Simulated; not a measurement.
Start of a relaxation of ZrS2 on ZrS2 (ZrS2 octahedral (1T); facing atoms over hollows or bridges):

```
CELL_PARAMETERS angstrom
      3.64892     0.00000     0.00000
     -1.82446     3.16006     0.00000
      0.00000     0.00000    26.90000
ATOMIC_POSITIONS crystal
  S  0.66667 0.33333 0.33457
  Zr 0.00000 0.00000 0.38848
  S  0.33333 0.66667 0.44238
  S  0.66667 0.33333 0.55762
  Zr 0.33333 0.66667 0.61152
  S  0.00000 0.00000 0.66543
```

Level of theory: PBE (plane waves to 420 eV, PAW). No spin–orbit coupling. Its k-point mesh 9×9×1, Fermi–Dirac width 0.01 eV. A dipole correction is on.

Without a dispersion term the force test is met over a range of spacings. Held fixed: the whole cell; free forces relaxed under 0.012 eV/Å.

Q: What does it relax into, and how much energy is released?

A: The energy falls by 0.033 eV, and the end has space group P3m1, which the start had and the run cannot lower; the largest move of an atom within the cell is 0.465 Å (S1).

```
CELL_PARAMETERS angstrom
      3.64892     0.00000     0.00000
     -1.82446     3.16006     0.00000
      0.00000     0.00000    26.90000
ATOMIC_POSITIONS crystal
  S  0.66667 0.33333 0.31730
  Zr 0.00000 0.00000 0.37176
  S  0.33333 0.66667 0.42623
  S  0.66667 0.33333 0.57377
  Zr 0.33333 0.66667 0.62824
  S  0.00000 0.00000 0.68270
```
